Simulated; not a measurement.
Adsorption energy and surface dipole of H2 on the 1x1 (10-10) surface of wurtzite ZnO (cut with top plane O + Zn), one in a 2x1 cell, started at the site 'over O at depth 0.9 Å', worked from the runs' numbers; total energies count from the potentials' own zero.

Computed with PBE with D3(BJ) dispersion (plane waves to 420 eV, PAW).

Model: 34-atom slab, 9.4 Å thick at the start under the adsorbate (thin: gaps and levels are the slab's own), 3x4x1 mesh, Fermi-Dirac 0.01 eV, dipole correction, 16 atoms held, the rest relaxed; held to the start's symmetry, so lower structures may exist; no spin, no spin-orbit, no U. At the end no host atom lies within bonding distance. In D3-corrected PBE it is, or lies within 0.03 eV of, the lowest of the starts that converged.

```tsv
quantity	value
slab with the adsorbate	-62223.490 eV
clean slab, same cell and mesh	-62191.661 eV
reference, H2(g)	-31.747 eV
area of the cell	34.72 Å²
change of the step from the bottom to the top vacuum level	-0.056 eV
```

**Question.** What is the adsorption energy against this reference?

**Answer.** E(slab + adsorbate) − E(slab) − E(reference) = -0.08 eV, so in this state the adsorbate is more stable than in the reference, at a coverage of 2.88 a nm².
